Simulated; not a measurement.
A run: Mg2OsH6; PBE, spin-orbit coupling left out, earlier PAW set.

Input:

Input:
```yaml
crystal:
  lattice:
    - [0, 3.3398813444, 3.3398813444]
    - [3.3398813444, 0, 3.3398813444]
    - [3.3398813444, 3.3398813444, 0]
  atoms:
    - { symbol: Mg, position: [0.75, 0.75, 0.75] }
    - { symbol: Mg, position: [0.25, 0.25, 0.25] }
    - { symbol: H, position: [0.7459739238, 0.7459739238, 0.2540260762] }
    - { symbol: H, position: [0.2540260762, 0.2540260762, 0.7459739238] }
    - { symbol: H, position: [0.2540260762, 0.7459739238, 0.7459739238] }
    - { symbol: H, position: [0.7459739238, 0.2540260762, 0.2540260762] }
    - { symbol: H, position: [0.7459739238, 0.2540260762, 0.7459739238] }
    - { symbol: H, position: [0.2540260762, 0.7459739238, 0.2540260762] }
    - { symbol: Os, position: [0, 0, 0] }
basis: { ecutwfc: 420, ecutrho_ratio: 4, xc_grid: 2, fft_grid_basis: typed }
kpoints: { mp_grid: { grid: [9, 9, 9] } }
hamiltonian:
  xc: pbe
  dispersion: none
  pseudopotentials: { paw: { folder: ./paw }, kind: paw }
scf: { occupations: { method: fermi_dirac, width: 0.05 }, convergence: { dr2_threshold: 0.0000000009 } }
output: { forces: true, stress: true }
checkpoint: { write: state.ck, write_every: 1000 }
```

Output (explanatory and most iteration lines left out):

```
Pseudopotential: Mg, paw, valence charge 10
Pseudopotential: H, paw, valence charge 1
Pseudopotential: Os, paw, valence charge 16
Crystal: 9 atoms, lattice volume = 74.511 Å³
Basis set: ecut = 420 eV, 1459 PW (Γ), exchange–correlation on 64×64×64 points (8 copies of the dense FFT grid, shifted against one another)
Bands: 30, of which v1, the nominal top of the filled ones, is band 21 counted from 1 (20 counted from 0)
Symmetry: 48 space group operations
Space group: Fm-3m (ITA 225), of the structure as read, at distance tolerance 4.2e-5 Å
k-points: 35 of 729
Functional: x = pbe(κ = 0.804, μ = 0.2195149727645171), c = pbe(β = 0.06672455060314922)
SCF iter   1: F=—  HF=-15332.799271 eV  |F-HF|=—  |Δ(HF+E_count)|=         —  Δρ=8.27e-2  dr2=3.79e0  ethr=3.10e-3  ⟨swp⟩=5.9  Hψ=4435  notcnv=0  defer=3
SCF iter   2: F=—  HF=-15331.836356 eV  |F-HF|=—  |Δ(HF+E_count)|=   9.63e-1  Δρ=3.53e-2  dr2=6.26e-1  ethr=3.10e-3  ⟨swp⟩=2.0  Hψ=1840  notcnv=0  defer=89
SCF 1 converged in 7 iterations: F = -15331.685377 eV  dr2 = 1.37e-10
SCF converged after 7 iterations
Free energy (F): -15331.685377 eV
Internal energy: -15331.685377 eV  (E = F + TS)
E sigma→0 (E₀):  -15331.685377 eV
Fermi energy:    8.762169 eV
--- Forces (eV/Å), atoms counted from 1 ---
  atom   1  Mg    -0.00000000     0.00000000    -0.00000000
  atom   2  Mg    -0.00000000     0.00000000    -0.00000000
  atom   3  H      0.00000000     0.00000000     0.00002081
  atom   4  H      0.00000000    -0.00000000    -0.00002081
  atom   5  H      0.00002081     0.00000000    -0.00000000
  atom   6  H     -0.00002081    -0.00000000    -0.00000000
  atom   7  H     -0.00000000     0.00002081    -0.00000000
  atom   8  H      0.00000000    -0.00002081     0.00000000
  atom   9  Os    -0.00000000     0.00000000     0.00000000
--- Stress (GPa, compression-positive) ---
       -0.000151      -0.000000      -0.000000
       -0.000000      -0.000151      -0.000000
       -0.000000       0.000000      -0.000151
  P = ⅓ Tr σ = -0.0002 GPa (-0.002 kbar)
```

With Os present, leaving out spin-orbit coupling can change the band edges. Stability against distortions was not tested. The cell is Mg2OsH6 (space group Fm-3m, No. 225; a cell from a computed database, its experimental status unchecked).
